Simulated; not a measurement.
```xyz
40
Lattice="3.9412 0.0000 0.0000 0.0000 5.5737 0.0000 0.0000 0.0000 38.7427" Properties=species:S:1:pos:R:3 pbc="T T T"
Mg     0.0000     0.0000    -0.0475
Se     0.0000     2.7869     0.0319
Mg     1.9706     2.7869     2.0041
Se     1.9706     0.0000     1.9614
Mg     0.0000     0.0000     3.8788
Se     0.0000     2.7869     3.9021
Mg     1.9706     2.7869     5.8487
Se     1.9706     0.0000     5.8353
Mg     0.0000     0.0000     7.7647
Se     0.0000     2.7869     7.7723
Mg     1.9706     2.7869     9.7106
Se     1.9706     0.0000     9.7063
Mg     0.0000     0.0000    11.6398
Se     0.0000     2.7869    11.6420
Mg     1.9706     2.7869    13.5775
Se     1.9706     0.0000    13.5765
Mg     0.0000     0.0000    15.5116
Se     0.0000     2.7869    15.5116
Mg     1.9706     2.7869    17.4457
Se     1.9706     0.0000    17.4467
Mg     0.0000     0.0000    19.3834
Se     0.0000     2.7869    19.3812
Mg     1.9706     2.7869    21.3127
Se     1.9706     0.0000    21.3170
Mg     0.0000     0.0000    23.2586
Se     0.0000     2.7869    23.2509
Mg     1.9706     2.7869    25.1746
Se     1.9706     0.0000    25.1880
Mg     0.0000     0.0000    27.1444
Se     0.0000     2.7869    27.1211
Mg     1.9706     2.7869    29.0192
Se     1.9706     0.0000    29.0619
Mg     0.0000     0.0000    31.0707
Se     0.0000     2.7869    30.9913
Sc     1.9706     2.7869    32.9864
As     1.9706     0.0000    32.9558
Sc     0.0000     0.0000    34.8830
As     0.0000     2.7869    34.8830
Sc     1.9706     2.7869    36.7795
As     1.9706     0.0000    36.8101
```

Calculation: PBE (plane waves to 420 eV, PAW). Scalar-relativistic, without spin–orbit coupling. Its k-point mesh 9×7×1, Fermi–Dirac width 0.05 eV.

This cell holds two materials in layers. Name them, and give its gap.

A (110) superlattice of 17 layers of MgSe and 3 of ScAs (both in the rock salt type), in-plane lattice that of BaO; the cell holds Mg17Se17Sc3As3.
| Item | Result |
|---|---|
| strain of bulk MgSe held on this lattice, in plane and along the normal | +1.20 %, then -0.61 % |
| strain of bulk ScAs held on this lattice, in plane and along the normal | +1.64 %, then -1.05 % |
| PBE gap of the superlattice by band count | nearly none: about 0.03 eV on the k-point mesh, less than the smearing width, and it may close between the mesh points |
